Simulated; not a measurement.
## HfSiO4 under a change: strain tensor (xx, yy, zz, yz, xz, xy) = (+0.91, +1.43, −1.54, +0.55, +1.45, +0.74) %

Base system: HfSiO₄ (space group I4_1/amd, No. 141; a = 6.5821 Å, c = 5.9661 Å). Axes: x, y, z lie along a, b, c of the conventional cell.

The change: the symmetric strain tensor [0.0091 0.0074 0.0144; 0.0074 0.0143 0.0054; 0.0144 0.0054 -0.0154], atoms relaxed at fixed cell.

Level of theory: PBEsol, without spin-orbit coupling. k-mesh 6×6×6 (Γ-centred); smearing 0.05 eV (Fermi–Dirac).

- Volume per atom = 10.85 Å³ (base 10.77 Å³)
- Space group = P-1 (No. 2) (base I4_1/amd (No. 141))
- Shortest interatomic distance = 1.624 Å (base 1.630 Å)
- Energy relative to the base (free energy F) = +8.7 meV/atom
- Pressure (mean of the normal stresses, compression positive) = -0.66 GPa (base 0.00 GPa)
- Band gap = 5.29 eV (an upper bound: an edge found on the path is not a true extremum; both cells) (base 5.38 eV)
- Largest internal atomic displacement = 0.023 Å
- Stress (xx, yy, zz, yz, xz, xy; compression positive) = (-2.20, -4.08, 4.30, -1.11, -3.04, -0.73) GPa

Final structure:

```xyz
12
Lattice="-3.2535 3.3300 2.9075 3.3398 -3.2975 2.9667 3.3022 3.3462 -2.8716" Properties=species:S:1:pos:R:3 pbc="T T T"
O      3.3397     2.1288    -1.0145
O      3.3482     1.2662     2.5961
O      3.3376    -1.1911     2.5826
O      0.0481     1.2399     1.8707
O      1.2816     0.0208     4.0244
O      4.5510     0.0395     0.4599
O      2.1041     0.0280     0.4288
O      2.1369     3.3555     1.1217
Si     0.0644     0.0079     2.9334
Si     3.3212     0.0408     1.5198
Hf     0.0525     3.3436     1.4874
Hf    -0.0066     0.0026    -0.0009
```

Cost of the whole job for the changed cell (relaxation, final SCF and bands): about 7 core-minutes (a rough figure).

Spin-orbit coupling, missing from the scalar runs, can matter with Hf. No phonon test of stability was made.
